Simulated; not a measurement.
## Na2S: energy against strain

Na2S (antifluorite, Fm-3m, 23.611 Å³/atom at rest, cube axes along x, y and z) under a strain ε along a cube axis (axis z), the other axes held. PBE in a plane-wave DFT program (PAW, default set), 420 eV, 9×9×9 Γ-centred mesh, Fermi-Dirac smearing 0.05 eV; ions are relaxed within the symmetry of each cell.

Here s stands for strain and y for E less E0.

```
strain (%)  E less E0 (meV/atom)
----------  --------------------
-3.00                          ?
-1.50                       0.91
-1.00                       0.40
-0.50                       0.10
0.00                        0.00
0.50                        0.10
1.00                        0.39
1.50                        0.87
```

Using a parabola, estimate the missing y at s = -3.00 from the other rows, showing the fit.

Least squares gives y = 0.000 - 0.0100·s + 0.3952·s². Residuals (row less fit): 0.006, -0.005, -0.004, 0.000, 0.006, 0.005, -0.004; standard error 0.006 (degrees of freedom: 4). Twice the quadratic coefficient over the volume, 2 × 0.3952 meV × 10⁴ × 0.1602 / 23.611 Å³, is the elastic constant C11 = 54 ± 0.4 GPa. At the withheld row, y = 0.000 - 0.0100 × (-3.0) + 0.3952 × (-3.0)² = 3.587 meV/atom. The calculation gives 3.67 meV/atom, 0.083 meV/atom above the prediction (2.3 % of the range of y in the table). The row lies outside the fitted rows, so this is an extrapolation. From the scatter of the fitted rows alone, a prediction at this place has a standard error of 0.024 meV/atom, so the miss is 3.5 times that.

One order more, fitted to all 13 runs of the series, follows each within 0.01, so the miss is the next term of a smooth law. Rows are the converged runs of the series near zero and its far end; series whose fitted rows scatter by over a few per cent of the range, as at a crossing or softening among them, aren't shown in this form. Most that stay on the fit to the last digits aren't either.
